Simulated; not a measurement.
System: C11b MoSi₂. Method: PBEsol (plane waves, PAW).

Settings: plane-wave cutoff 500 eV, 18×18×18 k mesh, Fermi–Dirac smearing 0.05 eV, no spin polarisation, scalar-relativistic PAW data made under PBE.

Computed at the level's own relaxed cell.

Q: What does this level give for the equilibrium volume per atom, equilibrium lattice constant a and c axis length?

A: 
- equilibrium volume per atom = 13.27 Å³/atom
- equilibrium lattice constant a = 3.190 Å
- c axis length = 7.821 Å

Measured, for comparison: lattice constant a 3.205 Å, lattice parameter c 7.845 Å (temperature not stated, not corrected to a static lattice; as tabulated in Pavlosiuk et al. (2022), arXiv:2202.05362). Computed (rounded) less measured: lattice constant a -0.5 %, lattice parameter c -0.3 %. A static lattice is as a rule a little smaller and stiffer than an uncorrected measurement, which can account for part of this.

The computed numbers hold no vibrational or temperature effects.
